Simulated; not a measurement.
How the band gap of ZnS (P3m1, No. 156, 28 atoms in the cell; start mp-556392; a measured phase of this formula has another space group) moves with the method

No measured value is used here.

```csv
level (code),value (eV)
LDA,2.15 (direct)
PBEsol,2.11 (direct)
r²SCAN,2.72 (direct)
```

Computed values are for a static lattice.  Each level is taken at its own relaxed cell. Cutoffs differ between the levels. The program's density-functional and Hartree–Fock values are scalar-relativistic unless marked +SOC, with PAW data made under PBE.

A start named mp-… is a Materials Project structure, which need not be a measured phase.

The program is a quantum-chemistry and plane-wave code.
